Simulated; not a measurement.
Start of a relaxation of (Ru,Ir) alloy cell IrRu (hexagonal close-packed start), prepared with a machine-learned potential:

```xyz
16
Lattice="0.0000 -4.7553 -4.3597 0.0007 4.7551 -4.3595 5.4892 0.0005 4.3591" Properties=species:S:1:pos:R:3 pbc="T T T"
Ir     1.3639    -0.7807    -3.2720
Ru     5.4860     1.5815     1.0382
Ru     5.4717    -3.1735     1.1429
Ru     4.1218    -0.7727     1.1186
Ir     2.7646     1.5678    -3.2833
Ru     2.7509    -3.1809    -3.2420
Ir     1.3636     3.9639    -3.2738
Ir     4.1340    -0.7759    -3.2847
Ir     2.7542    -1.5861    -1.0861
Ir     1.3532     0.8100    -1.0766
Ru     1.3669     0.8035    -5.4775
Ru    -0.0040     3.1505    -5.4785
Ru     4.1211     0.7969    -1.0390
Ru     4.1346    -3.9585    -1.1438
Ir     2.7539     3.1585    -1.0879
Ir    -0.0162    -1.6015    -5.4348
```

Method: r2SCAN (plane waves to 500 eV, PAW). No spin–orbit coupling; the runs are not spin-polarised. Its k-point mesh 6×6×6, Fermi–Dirac width 0.05 eV.

Held fixed: nothing of the cell; free forces relaxed under 0.03 eV/Å.

**Question.** What does it relax into, and how much energy is released?

**Answer.** The energy falls by 0.243 eV, and the end has space group P-1.

```xyz
16
Lattice="-0.0015 -4.7137 -4.3150 0.0007 4.7161 -4.3176 5.4476 0.0000 4.3168" Properties=species:S:1:pos:R:3 pbc="T T T"
Ir     1.3435    -0.7907    -3.2367
Ru     5.4307     1.5666     1.0673
Ru     5.4498    -3.1379     1.0937
Ru     4.0908    -0.7762     1.0856
Ir     2.7303     1.5771    -3.2424
Ru     2.7294    -3.1540    -3.2315
Ir     1.3669     3.9414    -3.2358
Ir     4.0912    -0.7836    -3.2440
Ir     2.7185    -1.5818    -1.0808
Ir     1.3552     0.7825    -1.0741
Ru     1.3546     0.7999    -5.4000
Ru    -0.0053     3.1358    -5.4022
Ru     4.1023     0.7930    -1.0670
Ru     4.0811    -3.9322    -1.0908
Ir     2.7419     3.1503    -1.0798
Ir    -0.0072    -1.5704    -5.3875
```
